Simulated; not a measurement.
Sc on the Mg site (rock-salt MgO host)

These are PBE, PAW (plane waves to 420 eV) values and carry that method's errors. Cell: 64 sites, 2×2×2; final energies on a 2×2×2 shifted mesh. Site at the start: the Mg site. Energies of charged states are corrected for periodic images (point charge plus alignment at distant sites). Dielectric constants: PBE linear response of the host. Host gap at this level: 4.46 eV. These values are not converged in cell size to better than tenths of an eV. The semilocal functional narrows the gap, so deep levels can fall outside it. Spin–orbit coupling is left out. Each state is the lowest found from its start.

| charge | moment (μB) | point group | largest move off a lattice site (Å) | image correction with alignment (eV) |
|---|---|---|---|---|
| +1 | not spin-polarised | Oh | 0.04 | 0.39 |
| 0* | 1.0 | near Oh | 0.04 | – |
| −1* | not spin-polarised | Oh | 0.04 | – |

* At this level the carrier isn't localised at the defect: at charge 0 electrons occupy the conduction band; at charge −1 electrons occupy the conduction band. Such a state is shallow or no state of the defect, and this cell gives it no level.

Point groups are those of the whole cell at tolerances of 0.03 and 0.1 Å ("near" where only the looser one holds); none is given for unsettled states.

Flagged in the runs: a doubtful potential alignment.

All states together cost around 30 core-minutes (rough).
